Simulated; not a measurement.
# Habitual settings against a tight run: ZrIr3 (Pm-3m, 4 atoms in the cell)

Self-consistent single point.

```
ZrIr3
1.0
    4.01591     0.00000     0.00000
    0.00000     4.01591     0.00000
    0.00000     0.00000     4.01591
Zr Ir
1 3
Direct
  0.00000   0.00000   0.00000
  0.50000   0.50000   0.00000
  0.00000   0.50000   0.50000
  0.50000   0.00000   0.50000
```

Method of the run: PBEsol, harder PAW files (source: dft) made with PBE (plane waves).

Base settings: basis.ecutwfc = 620 eV; kpoints.mp_grid.grid = 7 7 7; hamiltonian.xc = pbesol; hamiltonian.pseudopotentials = {kind: paw, source: dft}; scf.occupations.method = gaussian; scf.occupations.width = 0.1 eV.

Tight run (finer mesh or higher cutoff; not a proven limit): basis.ecutwfc: 620 eV → 870 eV; kpoints.mp_grid.grid: 7 7 7 → 10 10 10; scf.convergence.dr2_threshold: default (1e-07 eV) → 1e-09 eV. It gave Fermi level (on the code's own zero) 23.99 eV; pressure -15.94 GPa.

Quick runs, as changes from the base:
- A: the base itself
- B: basis.ecutwfc: 620 eV → 495 eV; kpoints.mp_grid.grid: 7 7 7 → 2 2 2
- C: basis.ecutwfc: 620 eV → 435 eV; kpoints.mp_grid.grid: 7 7 7 → 4 4 4; hamiltonian.xc: pbesol → lda; kpoints.mp_grid.shift: default → 0.5 0.5 0.5 [LDA (PW92)]
- D: kpoints.mp_grid.grid: 7 7 7 → 4 4 4; hamiltonian.xc: pbesol → lda; scf.occupations.method: gaussian → fermi_dirac; scf.occupations.width: 0.1 eV → 0.136 eV [LDA (PW92)]
- E: basis.ecutwfc: 620 eV → 370 eV; kpoints.mp_grid.grid: 7 7 7 → 3 3 3; scf.occupations.method: gaussian → methfessel_paxton; scf.occupations.width: 0.1 eV → 0.136 eV
- F: basis.ecutwfc: 620 eV → 310 eV; kpoints.mp_grid.grid: 7 7 7 → 4 4 4

Energies are extrapolated to zero smearing width, which holds to low order in the width alone.

Dashes: energy of C, D, another energy zero.

† marks runs with another functional, U, potentials or spin treatment: their distance from the tight run is not a convergence error alone.

The count of work is k-points × plane waves × bands × iterations; it is no time. 

Pressures in the table are the program's without its Pulay estimate, at a fixed set of plane waves; the tight run's value above holds the estimate.

The starting cell comes from a database of computed structures (which also holds hypothetical and non-ambient phases and stackings), without a prior relaxation at this level. Its lattice was rescaled by a random factor within 2.5 % of one. Spin polarisation is off. In the base run, with a pressure of about -16 GPa the cell is away from its equilibrium volume at this level.

```csv
run,energy less tight (meV/atom),pressure less tight (GPa),count of work / tight
A,4.1,0.10,0.22
B,-68.1,-5.22,0.028
C†,–,-33.79,0.023
D†,–,-4.33,0.099
E,2483.0,-199.15,0.015
F,17694.6,-1167.38,0.034
```

Among the runs at the tight run's level, the energy misses run from 4.1 to 17694.6 meV/atom.

Keys are those of the program.
